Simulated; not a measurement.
For ZrO2 (P4₂/nmc, No. 137; high-temperature phase), revPBE (plane waves, PAW) gives:

- equilibrium lattice constant a: 3.639 Å
- c axis length: 5.346 Å
- bulk modulus B0: 139 GPa
- cohesive energy: 7.07 eV/atom

Task: What does r²SCAN (plane waves, PAW) give for the same quantities?

Result: 
- lattice constant a: 3.601 Å (decreases by 1.0 %)
- lattice parameter c: 5.228 Å (shrinks by 2.2 %)
- bulk modulus: 181 GPa (increases by 30 %)
- cohesive energy: 7.51 eV/atom (grows by 0.44 eV/atom)

Changes are worked out from the printed values. The cohesive energies are against free atoms. The Zr atom was started at 4 μB under revPBE and ended at 4 μB under r²SCAN, while the real atom's ground state has two unpaired electrons.

Unless a cell is named, each level is at its own relaxed cell (revPBE 11.80, r²SCAN 11.30 Å³/atom).

The program's density-functional and Hartree–Fock values are scalar-relativistic unless marked +SOC, with PAW data made under PBE.
